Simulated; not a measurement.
For GaSb (model structure, within 0.1 Å of P6₃/mmc, No. 194, 8 atoms in the cell), PBEsol (plane waves, PAW) gives:

| Quantity | Value |
|---|---|
| equilibrium volume per atom | 23.25 Å³/atom |
| enthalpy of formation (of the undistorted P6₃/mmc cell, NiAs type, 4 atoms, relaxed at the same level) | 0.043 eV/atom |

Question: What does PBE-D3(BJ) (plane waves, PAW) give for the same quantities?

Answer: 
- equilibrium volume per atom: 23.40 Å³/atom (goes up by 0.6 %)
- formation enthalpy: 0.039 eV/atom (shrinks by 0.004 eV/atom)

Changes are worked out from the printed values.

Unless a cell is named, each level is at its own relaxed 8-atom cell (PBEsol 23.25, PBE-D3(BJ) 23.40 Å³/atom). Both formation enthalpies are of the undistorted 4-atom cell.

Levels without +SOC leave out spin–orbit coupling, which shifts energies and cells of such heavy elements.

The program's density-functional and Hartree–Fock values are scalar-relativistic unless marked +SOC, with PAW data made under PBE.

A model structure was made by putting elements into a prototype or built by hand; it is no filed structure, need not be a known phase, and can be a saddle point held by its symmetry.

The program is an electronic-structure code.
